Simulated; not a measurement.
Starting geometry of a relaxation of a model of amorphous Hf₁₇O₃₆La, as a machine-learned potential (CHGNet) left it. It is a model cell: composition and starting density were chosen by hand, and all elements were melted together. Formal charges leave 1 hole over.

```
Hf17LaO36
1.0
    8.91488     0.00000     0.00000
    0.00000     8.91488     0.00000
    0.00000     0.00000     8.91488
Hf O La
17 36 1
Direct
  0.39880   0.94685   0.34893
  0.06222   0.98750   0.51524
  0.24206   0.24256   0.18632
  0.72177   0.55482   0.79789
  0.24136   0.28479   0.53680
  0.78473   0.42735   0.37977
  0.88843   0.13153   0.22362
  0.15722   0.65705   0.38378
  0.75604   0.78561   0.51110
  0.19845   0.88702   0.07131
  0.98934   0.30280   0.81372
  0.85979   0.76952   0.16407
  0.33826   0.41970   0.86463
  0.53069   0.58545   0.13500
  0.40456   0.81482   0.68312
  0.78755   0.93144   0.86244
  0.07731   0.68191   0.79304
  0.89638   0.91539   0.34848
  0.93494   0.51217   0.88385
  0.85132   0.73168   0.72562
  0.08191   0.16893   0.65527
  0.41267   0.29907   0.68822
  0.68852   0.69761   0.29390
  0.88066   0.35495   0.18941
  0.16747   0.28853   0.94837
  0.14465   0.44876   0.69204
  0.82006   0.15746   0.85203
  0.08260   0.17467   0.36932
  0.78357   0.39831   0.63707
  0.56158   0.45999   0.92487
  0.32070   0.63181   0.80634
  0.70288   0.69896   0.00023
  0.38971   0.75938   0.16370
  0.35896   0.05141   0.13290
  0.38038   0.18799   0.37424
  0.57479   0.93709   0.78706
  0.59608   0.66741   0.64106
  0.36162   0.72939   0.46991
  0.10537   0.77022   0.59021
  0.30558   0.99951   0.56897
  0.85176   0.97375   0.62487
  0.58336   0.44933   0.30469
  0.21216   0.43936   0.37346
  0.76356   0.20136   0.40340
  0.92258   0.61494   0.42113
  0.07544   0.07823   0.10428
  0.35278   0.42703   0.10094
  0.24117   0.87303   0.85227
  0.17912   0.89311   0.32608
  0.77323   0.97764   0.09400
  0.58758   0.93300   0.47370
  0.07935   0.69091   0.16774
  0.98297   0.82821   0.95309
  0.63314   0.16022   0.61830
```

All values below come from PBE, scalar-relativistic without spin-orbit coupling (plane waves to 420 eV, PAW). Sampling: the zone centre alone; Fermi-Dirac width 0.02 eV; collinear spin, started from a total moment of 1 μB (at the end a net moment of 1.0 μB). The cell is held.

Cut-offs for bonds: Hf-Hf 3.34 Å, Hf-O 2.90 Å, Hf-La 3.65 Å, O-O 1.58 Å, O-La 3.00 Å, La-La 3.96 Å. Two cations that share two anions don't count as bonded, nor two that share one unless they lie closer than Hf-Hf 3.25 Å, Hf-La 3.55 Å, La-La 3.85 Å.

Problem. What does the relaxation do?

Solution. The energy falls by 7 meV/atom in 13 steps, and the largest force component goes from 0.86 to 0.019 eV/Å. The calculation finished and met its thresholds. Stress components of up to 3.3 GPa stay. Mean coordination at one set of cut-offs (metal atoms count anions alone where O, N, F or Cl are present): Hf 6.65 to 6.59, O 3.33 to 3.31, La 7.00 to 7.00. A later run seeded with moments kept them.

Problem. Which 12 atoms move most, and how (Å, apart from the cell's own change and a common shift)?

Solution. 
```
atom     dx     dy     dz
----  -----  -----  -----
O29   -0.23   0.11  -0.20
O42    0.04  -0.16  -0.24
Hf11   0.09  -0.10   0.18
O47   -0.10   0.18   0.04
O24    0.18  -0.05  -0.02
O25    0.13  -0.08   0.07
Hf15  -0.07   0.10   0.09
O37   -0.11   0.10  -0.03
O33    0.06   0.13   0.01
O19   -0.09  -0.09  -0.02
O26   -0.01  -0.05   0.12
O51    0.06   0.07  -0.09
```
